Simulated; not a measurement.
## GaN-ML (1×1) on MoS2 (1×1), started at antiparallel, no shift (MoS2 trigonal-prismatic (1H); with S of the lower layer towards Ga/N of the upper; facing Ga atop S, held by symmetry; GaN-ML a predicted or substrate-bound sheet, here free; layers strained to one cell)

Methods: PBE+D3(BJ) (plane waves to 420 eV, PAW); PBE+D3(BJ) with spin-orbit coupling (plane waves to 420 eV, PAW); HSE06 (plane waves to 420 eV, PAW). Geometries and values that name no level are of the first. Values not marked SOC have no spin–orbit coupling; the runs are not spin-polarised; PBE gaps are too small against experiment. Its k-point mesh 12×12×1, Fermi–Dirac width 0.01 eV. HSE06 ran on meshes of its own (9×9×1); its edges and gaps are taken over the mesh and over extra points off it, mostly where PBE has its edges. A dipole correction is on.

* **gap between facing atomic planes**: 3.05 Å
* **step of the vacuum level across the stack (top less bottom)**: +0.21 eV
* **in-plane strain of GaN-ML against the same sheet relaxed alone**: -1.7 %
* **interaction energy of the frozen layers**: -29.6 meV/Å²
* **interaction energy without the D3 term at this geometry**: +1.6 meV/Å²
* **PBE gap over the mesh and listed points off it**: 1.08 eV, direct
* **valence and conduction edges under the vacuum level of the lower face**: 5.23 and 4.16 eV
* **HSE06 gap at the same geometry**: 1.67 eV
* **PBE+SOC gap at the same geometry**: 1.07 eV
* **valence and conduction offsets, upper less lower, from the shift of the potential inside the sheets**: +0.73 and +1.41 eV
* **pair of offsets from the separate layers' vacuum levels**: +0.78 and +1.46 eV
* **alignment of the rigid sheets, which mixing between the layers can blur**: type II (staggered)

```xyz
5
Lattice="3.1540 0.0000 0.0000 -1.5770 2.7314 0.0000 0.0000 0.0000 24.4700" Properties=species:S:1:pos:R:3 pbc="T T T"
S      1.5770     0.9105     9.1032
Mo     0.0000     1.8210    10.6701
S      1.5770     0.9105    12.2355
Ga     1.5770     0.9105    15.2847
N      0.0000     1.8210    15.3265
```
